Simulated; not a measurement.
CsCl-type FeAl, treated with PBE-D3(BJ) (plane waves, PAW).

Run with plane-wave cutoff 520 eV, 18×18×18 k mesh, Fermi–Dirac smearing 0.05 eV, no spin polarisation, scalar-relativistic PAW data made under PBE.

Cell (relaxed at this level):

```cif
data_AlFe
_chemical_formula_sum 'Al1 Fe1'
_space_group_name_H-M_alt 'P 1'
_space_group_IT_number 1
_cell_length_a 2.83921
_cell_length_b 2.83921
_cell_length_c 2.83921
_cell_angle_alpha 90.000
_cell_angle_beta 90.000
_cell_angle_gamma 90.000
loop_
_space_group_symop_operation_xyz
  'x, y, z'
loop_
_atom_site_label
_atom_site_type_symbol
_atom_site_fract_x
_atom_site_fract_y
_atom_site_fract_z
_atom_site_occupancy
Al1 Al 0.50000 0.50000 0.50000 1
Fe1 Fe 0.00000 0.00000 0.00000 1
```

**Question.** Predict the bulk modulus B0 and pressure derivative B′ of the bulk modulus.

**Answer.** 
- bulk modulus B0 = 193 GPa
- pressure derivative B′ of the bulk modulus = 4.2

The run finds no gap.

Measured, for comparison: bulk modulus 152 GPa (room temperature, no zero-point or thermal correction; as tabulated in Yamada et al. (2019), arXiv:1910.09660). Computed (rounded) less measured: bulk modulus +27 %.

Computed values are for the static lattice.

The program is a code for electronic structure.
